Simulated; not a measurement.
Starting structure for Cu on the 1x1 (001) surface of tetragonal MoSi2 (cut with top plane Si), one in a 2x2 cell, started at the site 'bridge Si-Si (span 3.2 Å)'.

Host crystal: tetragonal MoSi2, a metal or without a clear band gap (PBE).

```yaml
crystal:
  lattice:
    - [6.43406, 0.00000, 0.00000]
    - [0.00000, 6.43406, 0.00000]
    - [0.00000, 0.00000, 26.00000]
  atoms:
    - { symbol: Si, position: [0.00000, 0.00000, 0.37851] }
    - { symbol: Si, position: [0.00000, 0.50000, 0.37851] }
    - { symbol: Si, position: [0.50000, 0.00000, 0.37851] }
    - { symbol: Si, position: [0.50000, 0.50000, 0.37851] }
    - { symbol: Mo, position: [0.25000, 0.25000, 0.42549] }
    - { symbol: Mo, position: [0.25000, 0.75000, 0.42549] }
    - { symbol: Mo, position: [0.75000, 0.25000, 0.42549] }
    - { symbol: Mo, position: [0.75000, 0.75000, 0.42549] }
    - { symbol: Si, position: [0.00000, 0.00000, 0.47555] }
    - { symbol: Si, position: [0.00000, 0.50000, 0.47555] }
    - { symbol: Si, position: [0.50000, 0.00000, 0.47555] }
    - { symbol: Si, position: [0.50000, 0.50000, 0.47555] }
    - { symbol: Si, position: [0.25000, 0.25000, 0.52445] }
    - { symbol: Si, position: [0.25000, 0.75000, 0.52445] }
    - { symbol: Si, position: [0.75000, 0.25000, 0.52445] }
    - { symbol: Si, position: [0.75000, 0.75000, 0.52445] }
    - { symbol: Mo, position: [0.00000, 0.00000, 0.57451] }
    - { symbol: Mo, position: [0.00000, 0.50000, 0.57451] }
    - { symbol: Mo, position: [0.50000, 0.00000, 0.57451] }
    - { symbol: Mo, position: [0.50000, 0.50000, 0.57451] }
    - { symbol: Si, position: [0.25000, 0.25000, 0.62149] }
    - { symbol: Si, position: [0.25000, 0.75000, 0.62149] }
    - { symbol: Si, position: [0.75000, 0.25000, 0.62149] }
    - { symbol: Si, position: [0.75000, 0.75000, 0.62149] }
    - { symbol: Cu, position: [0.00000, 0.25000, 0.69456] }
```

Computed with PBE (plane waves to 420 eV, PAW).

Slab: 25 atoms, 6.3 Å thick at the start under the adsorbate (thin: gaps and levels are the slab's own); k 5x5x1, smearing 0.1 eV, dipole-corrected; 12 atoms held, the rest relaxed; held to the start's symmetry, so lower structures may exist; no spin, no spin-orbit, no U, no dispersion correction. Held atoms (counted from 1): 1, 2, 3, 4, 5, 6, 7, 8, 9, 10, 11, 12.

Problem. Which atoms move most when this structure relaxes, how far, and what energy is gained?

Solution. the energy falls by 0.44 eV. At the end it is bonded to 2 Mo + 2 Si. In PBE it is, or lies within 0.03 eV of, the lowest of the starts that converged. Moves over a fifth of the largest (Å, atoms counted from 1):

```tsv
atom	Δx	Δy	Δz
Cu25	0.00	0.00	-0.51
Si21	0.19	0.00	0.10
Si23	-0.19	0.00	0.10
```

Path of the relaxation:

```tsv
step	E − E_final (eV)	largest force component (eV/Å)
1	0.436	1.471
2	0.166	0.918
3	0.056	0.489
4	0.017	0.198
5	0.014	0.321
6	0.001	0.059
7	0.000	0.014
```
